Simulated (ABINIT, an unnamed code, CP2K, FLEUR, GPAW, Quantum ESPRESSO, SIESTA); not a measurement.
**Code comparison for a (100) slab of Ca (cut from a parent of space group no. 225; 4 atoms in the cell)**

Self-consistent single point.

```
CELL_PARAMETERS angstrom
      3.94341     0.00000     0.00000
     -3.94341     3.94341     0.00000
      0.00000     0.00000    24.36530
ATOMIC_POSITIONS crystal
  Ca 0.98358 0.99994 0.44516
  Ca 0.01025 0.50275 0.32725
  Ca 0.00630 0.00273 0.67052
  Ca 0.99987 0.49457 0.55707
```

All programs got the same cell, k-point mesh and kind of occupations (in the unnamed code's words: kpoints.mp_grid.grid = 6 4 1; scf.occupations.method = fermi_dirac; scf.occupations.width = 0.1 eV); potentials, basis and cutoffs are each program's usual ones.

| code | model | largest force (eV/Å) | k-points | cutoff |
|---|---|---|---|---|
| GPAW | PBE, GPAW PAW datasets PBE (gpaw-data 1.0.1) | 0.223 | 14 | 550 eV |
| CP2K | PBE, GPW, DZVP-MOLOPT-SR-GTH basis, GTH-PBE potentials (GTH_POTENTIALS) | 0.230 | 14 | grid 500 Ry |
| Quantum ESPRESSO | PBE, PseudoDojo standard norm-conserving (PBE) pseudopotentials | 0.223 | 32 | 70 Ry |
| ABINIT | PBE, PAW (JTH v2.0 PBE PAW) | 0.223 | 14 | 20 Ha |
| SIESTA | GGA PBE, numerical atomic orbitals TZP, PseudoDojo PBE standard norm-conserving potentials (rewritten from UPF to PSML) | 0.358 | 15 | grid 400 Ry |
| unnamed code | PBE, PAW files | 0.223 | 14 | default |
| FLEUR | PBE, all-electron FLAPW (FLEUR, film geometry), scalar-relativistic valence | 0.222 | 14 | Kmax 3.8 1/bohr |

Size of the force on each atom (eV/Å): Sizes of forces hide their directions.

| code | Ca1 | Ca2 | Ca3 | Ca4 |
|---|---|---|---|---|
| GPAW | 0.223 | 0.179 | 0.089 | 0.131 |
| CP2K | 0.230 | 0.107 | 0.021 | 0.128 |
| Quantum ESPRESSO | 0.223 | 0.187 | 0.098 | 0.131 |
| ABINIT | 0.223 | 0.185 | 0.095 | 0.132 |
| SIESTA | 0.270 | 0.220 | 0.358 | 0.122 |
| unnamed code | 0.223 | 0.186 | 0.096 | 0.131 |
| FLEUR | 0.222 | 0.189 | 0.100 | 0.131 |

The spread over the programs that give each value: largest force within 0.136 eV/Å.

The starting cell comes from a database of computed structures (which also holds hypothetical and non-ambient phases and stackings), without a prior relaxation at this level. The slab is cut from that crystal, and its faces are unrelaxed. Its atoms were displaced at random. On the unnamed code's run: Without a gap this mesh is coarse (it stands for a supercell whose shortest in-plane vector is 18 Å).

Q: Why do the programs differ, and what cannot be compared?

A: Differences of this kind can come from the potentials, where these differ, and from what each basis and cutoff leave unconverged. The zero of total energies and Fermi levels follows the potentials and each program's conventions, so they are not compared here. CP2K and SIESTA use small atom-centred bases, whose incompleteness enters pressures, forces and empty levels differently from a plane-wave cutoff. FLEUR treats all electrons, but the usual bases taken here (sphere radii, linearisation, local orbitals, empty states) were not tested for convergence, so the values are no reference for the others. Quantum ESPRESSO's 32 k-points are more than the full 6 × 4 × 1 mesh holds, so its sampling is not merely that mesh reduced by symmetry, and this too can add to the differences. In the force vectors, CP2K (by 0.095) and SIESTA (by 0.451) lie more than 0.08 eV/Å from the median of the plane-wave programs.

The shared mesh is coarse (it stands for a supercell whose shortest vector is 18 Å), and no denser mesh was run, so the values may not be converged in it.

The unnamed code is an electronic-structure program.

Keys are those of the unnamed code.
